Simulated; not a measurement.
**How far a parabola holds: energy against volume of antifluorite Na2O**

Results of r²SCAN (plane waves, PAW) for antifluorite Na2O. Run with plane-wave cutoff 560 eV, 10×10×10 k mesh, Fermi–Dirac smearing 0.01 eV, scalar-relativistic PAW data made under PBE. The cell has no free parameter but its volume, all volumes share cutoff and mesh, and the runs aren't spin-polarised. Energies are free energies at the run's smearing, counted from the lowest row; static lattice.

| V (Å³/atom) | E (meV/atom) |
|---|---|
| 13.016 | ? |
| 13.293 | 3.89 |
| 13.569 | 0.92 |
| 13.846 | 0.00 |
| 14.123 | 0.87 |
| 14.400 | 3.38 |

Taking a parabola for E over the 5 complete rows: With u = V - 13.8, the rows have u = -0.5070, -0.2310, 0.0460, 0.3230, 0.6000. Least squares gives E = 0.033 - 1.490·u + 11.894·u². Residuals (row less fit): 0.044, -0.092, 0.010, 0.077, -0.041; standard error 0.095 (degrees of freedom: 2). The fitted curve has its minimum at V = 13.9, where E = -0.01. Its curvature is d²E/dV² = 2 × 11.894 meV/Å⁶, so B = V0·d²E/dV² × 0.1602 = 52.8 GPa.

Problem. What does the fit predict for E at V = 13.016, and how far is the calculated value from it?

Solution. u = -0.7840, so E = 0.033 - 1.490 × (-0.7840) + 11.894 × (-0.7840)² = 8.512 meV/atom. The calculation gives 9.11 meV/atom, 0.598 meV/atom above the prediction (6.6 % of the range of E in the table). The row lies outside the fitted rows, so this is an extrapolation. From the scatter of the fitted rows alone, a prediction at this place has a standard error of 0.226 meV/atom, so the miss is 2.7 times that.

The residuals are curvature that a parabola lacks, not noise. A solid that stiffens under compression and softens on expansion lies above the parabola at the compressed end and under it at the expanded end, as this row does. A third-order Birch-Murnaghan fit to the whole scan has B0 = 52.5 GPa. Only scans are tabulated whose curvature falls smoothly with volume, and where the parabola meets the shown rows within 5 % of their range and misses the end by 0.1 meV or more.
